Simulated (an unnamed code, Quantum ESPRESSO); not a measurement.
## Code comparison for TcRu (P-6m2, 2 atoms in the cell)

Self-consistent single point.

```yaml
crystal:
  lattice:
    - [2.77663, 0.00000, 0.00000]
    - [-1.38832, 2.40463, 0.00000]
    - [0.00000, 0.00000, 4.39483]
  atoms:
    - { symbol: Tc, position: [0.00000, 0.00000, 0.00000] }
    - { symbol: Ru, position: [0.33333, 0.66667, 0.50000] }
```

Shared settings, as the unnamed code writes them: kpoints.mp_grid.grid = 11 11 6; magnetization.spin_orbit = true; scf.occupations.method = gaussian; scf.occupations.width = 0.136 eV. Potentials and cutoffs stand in the table.

```
code                                                                                                             model  pressure (GPa)  cutoff
----------------  ----------------------------------------------------------------------------------------------------  --------------  ------
Quantum ESPRESSO  PBEsol, spin-orbit coupling, PseudoDojo fully relativistic norm-conserving (PBESOL) pseudopotentials          -20.39   85 Ry
unnamed                                                                     PBEsol with spin-orbit coupling, PAW files          -21.07  500 eV
```

The spread over the programs that give each value: pressure within 0.68 GPa.

The unnamed code's pressure is given at a fixed set of plane waves, as the other plane-wave codes print theirs; with its correction for the finite basis it is -20.99 GPa.

The starting cell comes from a database of computed structures (which also holds hypothetical and non-ambient phases and stackings), without a prior relaxation at this level. Its lattice was rescaled by a random factor within 2.5 % of one.

Left out of this page: ABINIT (failed or unconverged); Elk, FLEUR and SIESTA (not drawn, or without a comparable value).

Keys are those of the unnamed code.
